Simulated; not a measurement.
Checking a run of the unnamed code on In₂O₃ (Ia-3, 40 atoms in the cell). The aim is a self-consistent single point with DFT, PBE, plane waves, PAW files.

Cell that was meant: a = 8.6740 Å, b = 8.6740 Å, c = 8.6740 Å, α = 109.47°, β = 109.47°, γ = 109.47°.

Part of the input:

Unnamed-code input:
```yaml
    - { symbol: O, position_ang: [3.476495, -1.169849, 3.911182] }
    - { symbol: O, position_ang: [1.531420, -1.169849, 6.104648] }
basis:
  ecutwfc: 65.0
kpoints:
  mp_grid: { grid: [3, 3, 3] }
hamiltonian:
  xc: pbe
  pseudopotentials: { paw: { folder: ./paw }, kind: paw }
scf:
  occupations: { method: cold, width: 0.2 }
output:
  forces: true
  eigenvalues: true
```

Log, with long lists cut:

```
   [... lines left out ...]
Symmetry: 24 space group operations
Space group: Ia-3 (ITA 206), of the structure as read, at distance tolerance 7.9e-5 Å
k-points: 4 of 27
Initial density: superposition of atomic densities (chi_scale 0.1, normalization cell, long waves kept (reshape's long-wave potential 0.00 eV rms))
Initial wavefunctions: pseudopotential atomic-orbital guess
Eigensolver: davidson
Functional: x = pbe(κ = 0.804, μ = 0.2195149727645171), c = pbe(β = 0.06672455060314922)
SCF iter   1: F=—  HF=-98386.051188 eV  |F-HF|=—  |Δ(HF+E_count)|=         —  Δρ=1.17e0  dr2=6.03e3  ethr=3.10e-3  ⟨swp⟩=1.0  Hψ=2402  notcnv=0
all-band conjugate gradients solve this SCF's bands
preconditioner: auto → LDOS
SCF iter   2: F=—  HF=-94981.249171 eV  |F-HF|=—  |Δ(HF+E_count)|=    3.40e3  S|Δr|=    0.00e0  Δρ=3.61e-1  dr2=9.39e2  ethr=3.10e-3  ⟨swp⟩=22.8  Hψ=7823  notcnv=0  defer=101
   [... lines left out ...]
SCF iter   8: F=—  HF=-94634.129199 eV  |F-HF|=—  |Δ(HF+E_count)|=   4.75e-1  S|Δr|=    0.00e0  Δρ=7.72e-5  dr2=2.93e-5  ethr=2.78e-8  ⟨swp⟩=4.5  Hψ=2064  notcnv=0  defer=110
SCF iter   9: F=—  HF=-94634.129192 eV  |F-HF|=—  |Δ(HF+E_count)|=   6.55e-6  S|Δr|=    0.00e0  Δρ=1.94e-5  dr2=1.55e-6  ethr=8.31e-9  ⟨swp⟩=2.0  Hψ=1283  notcnv=0  defer=110
SCF iter  10: F=-94634.129192 eV  HF=-94634.129192 eV  |F-HF|=1.15e-8  |Δ(HF+E_count)|=   2.51e-8  S|Δr|=    0.00e0  Δρ=1.69e-6  dr2=2.07e-8  ethr=2.84e-11  ⟨swp⟩=20.2  Hψ=5711  notcnv=0
SCF 1 converged in 10 iterations: F = -94634.129192 eV  dr2 = 2.07e-8
Stability not checked (fill_not_monotonic)
Free energy (F): -94634.129192 eV
Internal energy: -94634.084701 eV  (E = F + TS)
E sigma→0 (E₀):  -94634.114362 eV
Entropy (-TS):   -0.044491 eV (-1.112 meV/atom)
Fermi energy:    18.157033 eV
--- Forces (eV/Å), atoms counted from 1 ---
  atom   1  In     0.00000000    -0.00000000     0.00000000
  atom   2  In     0.00000000    -0.00000000     0.00000000
  atom   3  In     0.00000000    -0.00000000     0.00000000
   [... lines left out ...]
  atom  40  O     -2.58674051     0.27746897     3.68496646
--- Stress (GPa, compression-positive) ---
     -288.169450       0.000000      -0.000000
        0.000000    -288.169450      -0.000000
        0.000000       0.000000    -288.169450
  P = ⅓ Tr σ = -288.1694 GPa (-2881.694 kbar)
  The stress holds the Pulay correction. Without it, at fixed plane waves, as pw.x and ABINIT print it: P = -1593.7323 GPa
```

### Question
Is anything amiss in this input, and did it matter?

### Answer
The run is not sound. The fault is a basis or grid far too coarse for these potentials. The error of an incomplete plane-wave basis or grid does not cancel at such settings. To fix it, restore the cutoff that the potentials need and check convergence. The run converged in 10 iterations without an error; against the sound input the free energy rises by 214 eV/atom, the pressure goes from 14.71 to -288.2 GPa, the largest force goes from 0.444 to 4.511 eV/Å and no clean gap remains on the mesh (levels overlap or are partly filled), against 1.38 eV before. At a fixed set of plane waves, without the program's Pulay estimate, the pressure is -1593.73 GPa against 14.36 GPa.

An input that runs soundly differs in these lines (not the only fix; some lines may just follow from the change or write a value another way):
```diff
-  ecutwfc: 65.0
+  ecutwfc: 420.0 eV
-  occupations: { method: cold, width: 0.2 }
+  occupations: { method: cold, width: 0.2 eV }
```

With that input, the run converged in 11 iterations: free energy E − TS (on the zero of these files) -103186.3694 eV; top of the valence band (on the code's own zero) 9.36 eV; gap on the k-point mesh 1.38 eV; pressure 14.71 GPa; largest force (vector length) 0.444 eV/Å (DFT, PBE, plane waves, PAW files).

On the sound input: the starting cell was generated: these elements placed on a structure prototype, without a prior relaxation; it need not be a known phase or ordering of this composition. Its lattice was rescaled by a random factor within 2.5 % of one. With a pressure of about 15 GPa the cell is away from its equilibrium volume at this level. The unnamed code's pressure includes its estimate of the finite-basis (Pulay) stress.
